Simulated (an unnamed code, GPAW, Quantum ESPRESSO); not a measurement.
**One structure in several programs: WSe2 (P6_3/mmc, 6 atoms in the cell)**

Relaxation of cell and atoms.

```xyz
6
Lattice="1.6398 -2.8403 0.0000 1.6398 2.8403 0.0000 0.0000 0.0000 12.9587" Properties=species:S:1:pos:R:3 pbc="T T T"
W      1.6398     0.9468     3.2397
W      1.6398    -0.9468     9.7190
Se     1.6398     0.9468    11.3907
Se     1.6398    -0.9468     4.9113
Se     1.6398    -0.9468     1.5680
Se     1.6398     0.9468     8.0474
```

Shared settings, as the unnamed code writes them: kpoints.mp_grid.grid = 5 5 1; scf.occupations.method = fermi_dirac; scf.occupations.width = 0.02 eV. Potentials and cutoffs stand in the table.

| code | model | final volume (Å³/atom) | cutoff |
|---|---|---|---|
| GPAW | PBE, GPAW PAW datasets PBE (gpaw-data 1.0.1) | 23.79 | 600 eV |
| Quantum ESPRESSO | PBE, SSSP 1.1.2 efficiency (PBE) pseudopotentials | 21.79 | 40 Ry |
| unnamed code | PBE, default PAW files | 25.06 | default |

On the unnamed code's run: spin-orbit coupling is off. Spin polarisation is off.

The spread over the programs that give each value: final volume within 3.27 Å³/atom.

WSe2 is layered, and no dispersion correction was used. PBE alone barely binds the layers, so small leftover or finite-basis stresses shift their spacing a lot: c ends at 14.96 Å in GPAW, 13.78 Å in Quantum ESPRESSO and 15.73 Å in the unnamed code, while the in-plane lattice constants nearly agree. The final volumes are therefore no measure of the real crystal's volume.

The programs treat the finite-basis stress differently while the cell relaxes: the unnamed code adds an estimate of it.

The shared mesh is coarse (it stands for a supercell whose shortest vector is 13 Å), so the values are not converged in it.

This mesh misses zone-boundary points where a band edge of such crystals can lie, so no gaps are given.

The starting cell has typed, rounded lattice constants, without a prior relaxation at this level. Its lattice was rescaled by a random factor within 2.5 % of one.

Left out of this page: SIESTA (failed or unconverged).

Keys are those of the unnamed code.
